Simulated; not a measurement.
**(Ga,Si)(P,Si): GaPSi$_{2}$**

A 32-atom cell of (Ga,Si)(P,Si) started in the zinc blende structure, site fractions Ga 0.500, Si 0.500, P 0.500, Si 0.500, short-range order -0.08 among the nearest mixed sites of the first mixed sublattice (0 is random, a negative value favours unlike neighbours), space group P1 at the end.

The mixing enthalpy is taken against the end members in the zinc blende type, relaxed in the same cell and mesh.

Calculation: PBE (plane waves to 420 eV, PAW). No spin–orbit coupling; PBE gaps are too small against experiment. Its k-point mesh 3×3×3, Fermi–Dirac width 0.01 eV.

- volume per atom = 20.70 Å³
- P–Si bonds (within 1.22 times the sum of covalent radii) = 2.343 Å on average, from 2.287 to 2.424 (18)
- Ga–Si bonds (within 1.22 times the sum of covalent radii) = 2.388 Å on average, from 2.364 to 2.432 (18)
- Si–Si bonds (within 1.22 times the sum of covalent radii) = 2.355 Å on average, from 2.330 to 2.403 (14)
- Ga–P bonds (within 1.22 times the sum of covalent radii) = 2.436 Å on average, from 2.382 to 2.520 (14)
- mixing enthalpy per site of the first mixed sublattice = 271 meV
- departure of the mean lattice parameter from Vegard's line = under 0.15 %, inside the noise of the relaxations
- PBE gap over the mesh and listed points off it = 0.13 eV

```xyz
32
Lattice="-5.4854 5.5014 5.4888 5.4924 -5.4945 5.4889 5.4845 5.4935 -5.4819" Properties=species:S:1:pos:R:3 pbc="T T T"
Si     5.5113     2.7184    -2.7181
Si     5.5473    -0.0253    -0.0019
Ga     5.5376    -2.7305     2.7430
Si     2.7101     5.5253    -2.7190
Si     0.0203     0.0011    -0.0127
Ga     2.6793     2.7845     0.0198
Ga     2.7406    -0.0547     2.7034
Ga     5.4946     2.7732     2.7629
Ga     2.7320    -2.7735     5.4582
Si    -0.0409     5.5469     0.0431
Ga    -0.0232     2.7122     2.6880
Si     2.7466     5.4665     2.7934
Ga    -0.0514    -0.0376     5.4577
Si     2.7859     2.7356     5.5418
Si    -2.7013     5.5505     2.7211
Ga    -2.7661     2.7718     5.4670
Si     1.3431    -1.3949     4.1112
Si     6.8679     1.3633     1.3646
Si     1.3563     4.1920    -1.3581
P     -1.4352     1.3733     4.0719
Si     1.3644     1.3357     1.3571
P      4.0407     4.1401     1.4491
P      4.0847     1.4020     4.2045
Si    -4.1048     4.1815     4.0863
P     -1.4031     4.2171     1.3647
Si     1.3486     6.8389     1.4011
P      1.4177     4.0901     4.1554
Si     4.1463    -4.1720     4.1196
P      1.4711     1.4031     6.8557
P      4.1198     4.1007    -4.0751
P      4.1710     1.3689    -1.4050
Si     4.1863    -1.3988     1.2985
```
